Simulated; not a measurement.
## Fe2O3: H interstitial (started 1.98 Å from the nearest host atom)

Base system: a 20-atom supercell of Fe₂O₃ in the corundum structure (space group R-3c, No. 167; a = 4.772 Å, c = 13.311 Å (hexagonal axes); ferromagnetic and metallic, in a low-spin state with about 0.9 μB on each Fe) at its relaxed geometry.

It is then changed as follows: a neutral H interstitial (started 1.98 Å from the nearest host atom), atoms relaxed at fixed cell, starting from a slightly rattled geometry.

Calculations: PBE, spin-orbit coupling left out. Γ-centred 7×5×7 mesh, Fermi–Dirac width 0.05 eV.

Pressure: 2.6 GPa (base 0.0 GPa)
Total moment of the cell: 7.0 μB (base 8.0 μB)
Largest displacement of a host atom from its site in the perfect cell: about 0.2 Å
Final site of the added atom: 1 Fe at 1.46 Å (the site reached from this one start, not a search for the lowest one; interstitial H in oxides usually bonds to O as a hydroxyl group)

Final structure:

```xyz
21
Lattice="4.7723 0.0000 0.0000 0.0000 5.5106 4.4369 0.0000 -2.7553 4.4369" Properties=species:S:1:pos:R:3 pbc="T T T"
Fe     0.0033     0.0593     4.5282
Fe     2.3805     4.1032     4.6021
Fe    -0.0020     0.0171     1.8803
Fe     2.3949     1.3594     6.4996
Fe     0.0053     2.6987     4.2760
Fe     2.3786    -1.3154     4.2221
Fe     0.0029     2.7209     6.8264
Fe     2.3811     1.4423     2.3435
O      3.8798     4.1104     3.3689
O      1.4745     0.0423     3.2457
O      4.0279     1.3034     3.2443
O      1.6383     2.6673     7.7963
O      1.6410     2.8339     3.3474
O      4.0273    -1.2638     3.2777
O      0.9185    -1.2775     5.5206
O      3.2863     2.7322     5.5544
O      0.7595     1.4431     5.5587
O      3.0532     0.1234     1.0861
O      3.1492    -0.0407     5.4896
O      0.7670     3.9660     5.5803
H      0.0033    -0.0002     0.4231
```

The cell is small, so the values are those of an ordered compound at a high defect concentration; dilute-limit values will differ. No Hubbard U is applied and the magnetic state is the run's own (Fe8HO12 magnetic; Fe2O3 ferromagnetic); antiferromagnetic order, which this cell could hold, was not run. Real Fe2O3 in the corundum structure is a high-spin antiferromagnetic insulator at low temperature, so the cell size, moments and response to H shown here belong to the low-spin ferromagnetic state and not to real hematite. The defect cell is spin-polarised and ends with 7.0 μB.
